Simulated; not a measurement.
An input (plane-wave PAW DFT at the PBEsol level (420 eV), spin-orbit coupling left out):

Input:
```yaml
crystal:
  lattice:
    - [8.8658636567, 0, 0]
    - [-4.4329318283, 7.6780631532, 0]
    - [0, 0, 6.6607526269]
  atoms:
    - { symbol: La, position: [0.3333333333, 0.6666666667, 0] }
    - { symbol: La, position: [0.6666666667, 0.3333333333, 0] }
    - { symbol: La, position: [0.6666666667, 0.3333333333, 0.5] }
    - { symbol: La, position: [0.3333333333, 0.6666666667, 0.5] }
    - { symbol: La, position: [0.7443960003, 0, 0.75] }
    - { symbol: La, position: [0.2556039997, 0, 0.25] }
    - { symbol: La, position: [0.7443960003, 0.7443960003, 0.25] }
    - { symbol: La, position: [0.2556039997, 0.2556039997, 0.75] }
    - { symbol: La, position: [0, 0.7443960003, 0.75] }
    - { symbol: La, position: [0, 0.2556039997, 0.25] }
    - { symbol: Si, position: [0.3895981611, 0, 0.75] }
    - { symbol: Si, position: [0.6104018389, 0, 0.25] }
    - { symbol: Si, position: [0.3895981611, 0.3895981611, 0.25] }
    - { symbol: Si, position: [0.6104018389, 0.6104018389, 0.75] }
    - { symbol: Si, position: [0, 0.3895981611, 0.75] }
    - { symbol: Si, position: [0, 0.6104018389, 0.25] }
basis: { ecutwfc: 420, ecutrho_ratio: 4, xc_grid: 2, fft_grid_basis: typed }
kpoints: { mp_grid: { grid: [5, 5, 6] } }
hamiltonian:
  xc: pbesol
  dispersion: none
  pseudopotentials: { kind: paw }
scf: { occupations: { method: fermi_dirac, width: 0.05 } }
relax: { f_tol: 0.01, max_steps: 60, cell: { stress_tol: 0.02, p_target: 0.7 } }
output: { forces: true, stress: true }
checkpoint: { write: state.ck, write_every: 1000 }
```

Q: Which symmetry and how many k-points will the program report, and about how many plane waves at Γ?

A: Space group P63/mcm (ITA 193) with 24 operations, k-points 20 of 150, and 8861 plane waves at Γ.

Load acts through the strain it causes; cell and atoms are relaxed under it. Stability against distortions was not tested. The final runs are not spin-polarised. The cell was made from La5Si3 (space group P6_3/mcm, No. 193; a cell from a computed database, its experimental status unchecked) by this change: pressure 0.7 GPa.
